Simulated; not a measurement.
The starting structures come from a database of crystals and need not be the phases stable at ambient conditions.

# Evanescent states of WO3 (P4/ncc, not sure to be the ambient phase, 16 atoms a cell, 13.5 Å³ an atom, -2 GPa at this level) along the normal of (110)

Computed with PBEsol (plane waves, PAW).

No gap correction and no spin-orbit coupling.

Energies count from the valence-band top; κ is the least over a 4×4 mesh across the current.

| E (eV) | κ (1/Å) | where |
|---|---|---|
| 0.04 | 0.125 | Γ |
| 0.10 | 0.136 | Γ |
| 0.17 | 0.142 | Γ |
| 0.24 | 0.144 | Γ |
| 0.32 | … | Γ |
| 0.39 | … | Γ |
| 0.46 | … | Γ |
| 0.53 | 0.136 | Γ |
| 0.59 | … | Γ |
| 0.67 | … | Γ |
| 0.73 | … | Γ |
| 0.81 | … | Γ |
| 0.88 | 0.095 | Γ |
| 0.94 | 0.080 | off Γ |
| 1.01 | 0.059 | off Γ |
| 1.08 | 0.016 | Γ |

### Question
Fill in the missing entries.

### Answer

- 0.32, κ (1/Å): 0.145
- 0.39, κ (1/Å): 0.143
- 0.46, κ (1/Å): 0.140
- 0.59, κ (1/Å): 0.130
- 0.67, κ (1/Å): 0.124
- 0.73, κ (1/Å): 0.116
- 0.81, κ (1/Å): 0.106
